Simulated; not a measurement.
A computed series for NbP: response to strain

Start from NbP (space group I4_1md, No. 109; a = 3.347 Å, c = 11.430 Å; relaxed with 0.1 eV smearing). Axes: x, y, z lie along a, b, c of the conventional cell.

Strains are applied to the cell and any free atomic positions relax; under stress the whole cell relaxes.

Levels (PAW): PBE (420 eV, scalar-relativistic without spin-orbit coupling); r2SCAN (500 eV, scalar-relativistic without spin-orbit coupling).

The base cell above is that of PBE; each level relaxes its own structures.

Notes on the quantities. energy relative to the base: free energy F.

```json
[
 {"case": "isotropic strain −2.67 %", "energy relative to the base, PBE": "+66 meV/atom", "energy relative to the base, r2SCAN": "+68 meV/atom"},
 {"case": "isotropic strain −1.96 %", "energy relative to the base, PBE": "+35 meV/atom", "energy relative to the base, r2SCAN": "+36 meV/atom"},
 {"case": "isotropic strain −0.97 %", "energy relative to the base, PBE": "+8.3 meV/atom", "energy relative to the base, r2SCAN": "+8.5 meV/atom"},
 {"case": "tensor shear ε_xy = +3.80 %", "energy relative to the base, PBE": "+52 meV/atom", "energy relative to the base, r2SCAN": "+53 meV/atom"},
 {"case": "uniaxial stress, 5 GPa tension along z", "energy relative to the base, PBE": "+6.6 meV/atom", "energy relative to the base, r2SCAN": "+6.1 meV/atom"}
]
```

The two levels differ by at most about 2.1 meV/atom. They put the cases in the same order.

Stability under load was not tested beyond the relaxation. All final runs are without spin polarisation.
